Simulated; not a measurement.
## ZrGeS (space group P4/nmm, No. 129)

Space group P4/nmm, origin choice 1 (No. 129); a = b = 3.602 Å, c = 7.988 Å, α = β = γ = 90.00°

```json
[
 {"atom": "Zr", "site": "2c", "symmetry": "4mm", "x": "0.5000", "y": "0.0000", "z": "0.2765"},
 {"atom": "Ge", "site": "2a", "symmetry": "-4m2", "x": "0.0000", "y": "0.0000", "z": "0.0000"},
 {"atom": "S", "site": "2c", "symmetry": "4mm", "x": "0.0000", "y": "0.5000", "z": "0.3797"}
]
```

Method: plane-wave PAW DFT at the PBEsol level (unnamed code 420 eV), spin-orbit coupling left out. Settings: 13×13×6 k-points, 0.05 eV Fermi–Dirac smearing.

| Quantity | Result |
|---|---|
| Volume per atom | 17.27 Å³ |
| Density | 6.28 g/cm³ |
| Band gap | zero |
| Total energy | -3090.284 eV/atom (σ→0; compares only within this code and set-up) |

Stability against distortions was not tested. The final runs are not spin-polarised. ZrGeS is a nodal-line semimetal, so the zero gap is expected: the highest filled and lowest empty bands overlap by 0.69 eV here.
